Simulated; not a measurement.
Start from AlN in the wurtzite structure (space group P6_3mc, No. 186; a = 3.1138 Å, c = 4.9836 Å).

One thing is altered: Ga replaces 25.0 % of the Al, ordered in a cell of 8 atoms (starting symmetry P3m1) and fully relaxed.

The other end (x = 1) is GaN in the wurtzite structure (space group P6_3mc, No. 186): 11.37 Å³/atom, gap 1.88 eV.

Levels (PAW): PBEsol (420 eV, no SOC); PBEsol+SOC (420 eV, with spin-orbit coupling).

The geometry is relaxed with PBEsol.

| Quantity | Value |
|---|---|
| PBEsol width of the top valence band | 1.72 eV |
| PBEsol electron mass | 0.27 mₑ (at Γ) |
| PBEsol valence-band top at Γ | 0.00, 0.00, -0.16 eV |
| PBEsol band gap | 3.28 eV |

**Question.** How does going to PBEsol+SOC change the width of the top valence band, electron mass, valence-band top at Γ and band gap?

**Answer.** The width of the top valence band is still 1.72 eV; the electron mass is still 0.27 mₑ (at Γ); the valence-band top at Γ (three highest Kramers pairs, from the VBM) becomes 0.00, -0.01, -0.16 eV (PBEsol: 0.00, 0.00, -0.16 eV); the band gap stays essentially unchanged (3.28 eV against 3.27 eV).

Single points use the geometry relaxed with PBEsol. The spin-orbit shifts are approximate. These are small ordered cells, not random alloys; other orderings at the same x differ. Effective masses come from finite differences of ±0.01 Å⁻¹. No phonon test of stability was made.
